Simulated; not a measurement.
We consider TeO2 (Pbca, No. 61), described by LDA (PAW).

Numerical settings: plane-wave cutoff 500 eV, 6×6×4 k mesh (along the axes of the cell as run), gaussian smearing 0.02 eV, scalar-relativistic PAW data made under PBE.

Computed at the level's own relaxed cell.

Q: Give the computed equilibrium volume per atom and band gap.

A: 
- equilibrium volume per atom = 14.30 Å³/atom
- band gap = 2.01 eV (on the SCF k mesh)

Note: the volume lies 7 % below that of the published cell.

Spin–orbit coupling is not included.

Computed values are for the static lattice.

Computing time: about 50 core-minutes (a rough figure).
